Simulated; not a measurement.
This concerns the formation energy of HC6 (P31m) from the elements. Reaction: 6 C (graphite) + 1/2 H2 (gas) → HC6 (P31m). The sign is products less reactants. The value is per atom of the solid.

HC6 (P31m), 7 atoms in the cell; this is a structure built by hand that this text hasn't matched to a measured one, k-point mesh 12×12×8 on the run's own vectors.
```
CELL_PARAMETERS angstrom
      4.29877     0.00000     0.00000
     -2.14939     3.72285     0.00000
      0.00000     0.00000     3.54013
ATOMIC_POSITIONS crystal
  C  0.00000 0.00000 0.07188
  C  0.00000 0.66020 0.98458
  C  0.33980 0.33980 0.98458
  C  0.33333 0.66667 0.97685
  C  0.66020 0.00000 0.98458
  C  0.66667 0.33333 0.97685
  H  0.00000 0.00000 0.39460
```

C (graphite, P6₃/mmc), 4 atoms in the cell, k-point mesh 18×18×6 on the run's own vectors. Conventional cell: a = 2.4649 Å, b = 2.4649 Å, c = 6.7286 Å, α = 90.00°, β = 90.00°, γ = 120.00°.

An isolated H2 molecule (singlet) in a box of 11 × 11 × 13 Å.

Computed with an electronic-structure code (plane waves, PAW), its PAW set soft_1, cutoff 420 eV, 500 eV for r2SCAN. The structures are at rest with PBE+D3(BJ); other levels are single points on them. No starting magnetic moments were set; HC6 has an odd number of electrons per cell, so a spin-polarised state that wasn't searched for may lie lower. Neutral cells; Fermi-Dirac smearing of at most 0.05 eV in the solids, energies taken to zero width. The lattices are those relaxed with PBE+D3(BJ), so at other levels the solids can be strained, which adds to the spread. A dispersion term (D3(BJ), or D4 for r2SCAN) was computed beside these levels and is taken off wherever the name lacks it. Space groups of crystals are read within 0.01 Å. Nuclei at rest; no vibrational terms. The structures are the rest points that the relaxations reached, not proven lowest.

**Question.** Estimate the value that PBE+D3(BJ) returns for this input.

**Answer.** 0.23 eV/atom, for 6 C (graphite) + 1/2 H2 (gas) → HC6 (P31m).

**Question.** What do the other levels give, and how wide is the spread?

**Answer.** 
```json
[
 {"Method": "PBE", "value (eV/atom)": "0.24", "less PBE+D3(BJ)": "0.01"},
 {"Method": "r2SCAN", "value (eV/atom)": "0.26", "less PBE+D3(BJ)": "0.03"}
]
```

The levels shown span 0.03 eV/atom, from PBE+D3(BJ) (0.23) to r2SCAN (0.26).

The program is a quantum-chemistry and plane-wave code.
